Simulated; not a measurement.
A structure of (CsSnBr3)2/(CsGeI3)7 cubic perovskite (001) superlattice on CsSnBr3 (CsSnBr3 and CsGeI3 held in this type, which need not be the stable form; untilted, as the cell's symmetry holds it, where a distortion can lie lower) off equilibrium:

```
CELL_PARAMETERS angstrom
      5.89000     0.00000     0.00000
      0.00000     5.89000     0.00000
      0.00000     0.00000    54.20000
ATOMIC_POSITIONS crystal
  Cs 0.00000 0.00000 0.00000
  Br 0.50000 0.50000 0.00000
  Sn 0.50000 0.50000 0.05434
  Br 0.50000 0.00000 0.05434
  Br 0.00000 0.50000 0.05434
  Cs 0.00000 0.00000 0.10867
  Br 0.50000 0.50000 0.10867
  Sn 0.50000 0.50000 0.16301
  Br 0.50000 0.00000 0.16301
  Br 0.00000 0.50000 0.16301
  Cs 0.00000 0.00000 0.21813
  I  0.50000 0.50000 0.21813
  Ge 0.50000 0.50000 0.27403
  I  0.50000 0.00000 0.27403
  I  0.00000 0.50000 0.27403
  Cs 0.00000 0.00000 0.32994
  I  0.50000 0.50000 0.32994
  Ge 0.50000 0.50000 0.38584
  I  0.50000 0.00000 0.38584
  I  0.00000 0.50000 0.38584
  Cs 0.00000 0.00000 0.44174
  I  0.50000 0.50000 0.44174
  Ge 0.50000 0.50000 0.49765
  I  0.50000 0.00000 0.49765
  I  0.00000 0.50000 0.49765
  Cs 0.00000 0.00000 0.55355
  I  0.50000 0.50000 0.55355
  Ge 0.50000 0.50000 0.60946
  I  0.50000 0.00000 0.60946
  I  0.00000 0.50000 0.60946
  Cs 0.00000 0.00000 0.66536
  I  0.50000 0.50000 0.66536
  Ge 0.50000 0.50000 0.72126
  I  0.50000 0.00000 0.72126
  I  0.00000 0.50000 0.72126
  Cs 0.00000 0.00000 0.77717
  I  0.50000 0.50000 0.77717
  Ge 0.50000 0.50000 0.83307
  I  0.50000 0.00000 0.83307
  I  0.00000 0.50000 0.83307
  Cs 0.00000 0.00000 0.88898
  I  0.50000 0.50000 0.88898
  Ge 0.50000 0.50000 0.94488
  I  0.50000 0.00000 0.94488
  I  0.00000 0.50000 0.94488
```

Calculation: PBE (plane waves to 420 eV, PAW). Scalar-relativistic, without spin–orbit coupling. Its k-point mesh 5×5×1, Fermi–Dirac width 0.01 eV.

**Question.** What forces act on the atoms (eV/Å, in the order given), and what is the pressure?

**Answer.** 
| atom | Fx | Fy | Fz |
|---|---|---|---|
| Cs1 | 0.000 | 0.000 | 0.080 |
| Br2 | 0.000 | 0.000 | -0.298 |
| Sn3 | 0.000 | 0.000 | -0.085 |
| Br4 | 0.000 | 0.000 | 0.019 |
| Br5 | 0.000 | 0.000 | 0.019 |
| Cs6 | 0.000 | 0.000 | -0.011 |
| Br7 | 0.000 | 0.000 | -0.028 |
| Sn8 | 0.000 | 0.000 | -0.394 |
| Br9 | 0.000 | 0.000 | -0.028 |
| Br10 | 0.000 | 0.000 | -0.028 |
| Cs11 | 0.000 | 0.000 | -0.065 |
| I12 | 0.000 | 0.000 | 0.530 |
| Ge13 | 0.000 | 0.000 | 0.041 |
| I14 | 0.000 | 0.000 | -0.016 |
| I15 | 0.000 | 0.000 | -0.016 |
| Cs16 | 0.000 | 0.000 | 0.013 |
| I17 | 0.000 | 0.000 | 0.006 |
| Ge18 | 0.000 | 0.000 | 0.002 |
| I19 | 0.000 | 0.000 | -0.003 |
| I20 | 0.000 | 0.000 | -0.003 |
| Cs21 | 0.000 | 0.000 | 0.001 |
| I22 | 0.000 | 0.000 | 0.005 |
| Ge23 | 0.000 | 0.000 | -0.004 |
| I24 | 0.000 | 0.000 | 0.000 |
| I25 | 0.000 | 0.000 | 0.000 |
| Cs26 | 0.000 | 0.000 | -0.001 |
| I27 | 0.000 | 0.000 | 0.006 |
| Ge28 | 0.000 | 0.000 | -0.007 |
| I29 | 0.000 | 0.000 | 0.001 |
| I30 | 0.000 | 0.000 | 0.001 |
| Cs31 | 0.000 | 0.000 | -0.002 |
| I32 | 0.000 | 0.000 | 0.008 |
| Ge33 | 0.000 | 0.000 | -0.011 |
| I34 | 0.000 | 0.000 | 0.002 |
| I35 | 0.000 | 0.000 | 0.002 |
| Cs36 | 0.000 | 0.000 | -0.003 |
| I37 | 0.000 | 0.000 | 0.012 |
| Ge38 | 0.000 | 0.000 | -0.021 |
| I39 | 0.000 | 0.000 | 0.002 |
| I40 | 0.000 | 0.000 | 0.002 |
| Cs41 | 0.000 | 0.000 | -0.001 |
| I42 | 0.000 | 0.000 | 0.045 |
| Ge43 | 0.000 | 0.000 | 0.142 |
| I44 | 0.000 | 0.000 | 0.043 |
| I45 | 0.000 | 0.000 | 0.043 |

Pressure: 0.34 GPa.
